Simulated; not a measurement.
Functionals compared on a constructed model of the (110) surface of bcc Ta, a pseudomorphic layer of Ir in the host's stacking (bottom of the slab: a bare face, its two planes held), in the program (plane waves, PAW). The structure was relaxed with PBE; the other rows are single points on it. Cutoff 420 eV.

Set-up: 7 atoms, 14.5 Å thick at the start; mesh 14x14x1; 0.1 eV smearing; dipole correction on; 2 atoms held, the rest relaxed; held to the start's symmetry, so lower structures may exist; no spin, no spin-orbit, no U. It is one candidate, not shown to be the stable structure of the face. These notes are the PBE run's.

```tsv
functional	work function of the top face (eV)	rough cost of the single point
PBE	4.62	–
RPBE	4.46	about 60 core-seconds (a rough figure)
```

The program is an electronic-structure code.
